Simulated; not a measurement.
# H on the 1x1 (110) surface of bcc W, one in a 3x3 cell, started at the site 'top W'

Computed with PBE (plane waves to 420 eV, PAW).

Set-up: 37 atoms, 6.6 Å thick at the start under the adsorbate (thin: gaps and levels are the slab's own); mesh 4x4x1; 0.1 eV smearing; dipole correction on; 18 atoms held, the rest relaxed; start symmetry kept, larger cells not searched; no spin, no spin-orbit, no U, no dispersion correction. At the end it is bonded to W. In PBE this state lies 0.71 eV over the lowest of the starts that converged ('hollow W-W-W').

```yaml
adsorption energy against ½ H2(g): -0.056 eV
work_function_of_the_top_face: 4.97 eV
change_of_the_work_function: 0.15 eV
change_of_the_step_from_the_bottom_to_the_top_vacuum_level_against_the_clean_slab: 0.16 eV
energy_released_by_relaxation: 0.25 eV
height of the binding atom over the mean of the host atoms within 0.3 Å of the top one: 1.849 Å
nearest_host_atoms_of_the_binding_atom: W at 1.76 Å, W at 3.33 Å, W at 3.33 Å
largest_move_of_a_host_atom: 0.10 Å
```

A negative adsorption energy means that the adsorbate is more stable on the surface than in its reference.
